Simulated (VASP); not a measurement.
**Mg2Si: transverse stress against strain**

Mg2Si (antifluorite, Fm-3m, 20.348 Å³/atom and stress up to 0.01 GPa in the relaxed cell, cube axes along x, y and z) under a strain ε along a cube axis (axis z), the other axes held. LDA in VASP (plane waves, PAW), 480 eV, 8×8×8 Γ-centred mesh, Gaussian smearing 0.05 eV; ions are relaxed, or left where forces stay under 0.02 eV/Å, within the symmetry of each cell. Stress is positive for a compressed cell.

Here s stands for strain and y for stress xx.

| strain (%) | stress xx (GPa) |
|---|---|
| -1.50 | 0.44 |
| -1.00 | 0.28 |
| -0.50 | 0.13 |
| 0.00 | -0.01 |
| 0.50 | -0.15 |
| 1.00 | -0.28 |
| 1.50 | -0.40 |
| 3.00 | ? |

The 7 complete rows are fitted with a straight line, y against s. Means: s 0, y 0.001. About the means, the sum of products is -1.9600 and the sum of squares of s is 7.0000; the slope is their ratio. Least squares gives y = 0.001 - 0.2800·s. Residuals (row less fit): 0.019, -0.001, -0.011, -0.011, -0.011, -0.001, 0.019; standard error 0.015 (degrees of freedom: 5). The slope gives the elastic constant C12 = 28.0 ± 0.6 GPa (± standard error of the fit, which holds the terms cut off).

Q: Predict the withheld y at s = 3.00 from the fit, and compare with the calculation.

A: y = 0.001 - 0.2800 × 3.0 = -0.839 GPa. The calculation gives -0.75 GPa, 0.089 GPa above the prediction (7.5 % of the range of y in the table). The row lies outside the fitted rows, so this is an extrapolation. From the scatter of the fitted rows alone, a prediction at this place has a standard error of 0.023 GPa, so the miss is 3.9 times that.

A polynomial of degree 2 through the 12 other runs of the series gives -0.74 there, so most of the miss is curvature that the fit leaves out. This level leaves no gap over 0.05 eV at strain -1.50, -1.00 %. Rows are the converged runs of the series near zero and its far end, less any whose ions stayed unrelaxed beside relaxed ones; series whose fitted rows scatter by over a few per cent of the range, as at a crossing or softening among them, aren't shown in this form. Most that stay on the fit to the last digits aren't either.
